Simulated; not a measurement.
## A computed series for Sc: response to strain

The reference is Sc in the hcp (Mg type) structure (space group P6_3/mmc, No. 194).

```
CELL_PARAMETERS angstrom
      3.31943     0.00000     0.00000
     -1.65971     2.87471     0.00000
      0.00000     0.00000     5.16637
ATOMIC_POSITIONS crystal
  Sc 0.33333 0.66667 0.75000
  Sc 0.66667 0.33333 0.25000
```

Cartesian axes are those of the cell as printed.

Strains are applied to the cell and any free atomic positions relax.

Computed with PBE (PAW; 420 eV plane waves; scalar-relativistic without spin-orbit coupling).

Candidates:
(a) tensor shear ε_xz = −0.65 %
(b) uniaxial strain ε_zz = +4.76 %
(c) tensor shear ε_yz = +3.97 %

Notes on the quantities. energy relative to the base: free energy F.

### Question
Order them by energy relative to the base, highest first.

### Answer
(b) uniaxial strain ε_zz = +4.76 % (+16 meV/atom), (c) tensor shear ε_yz = +3.97 % (+14 meV/atom), (a) tensor shear ε_xz = −0.65 % (+0.4 meV/atom)

Without a gap, meshes like the base's 16×16×9 leave anisotropic stresses uncertain by several tenths of a GPa, and small strain energies with them. Stability against distortions was not tested. All final runs are without spin polarisation.
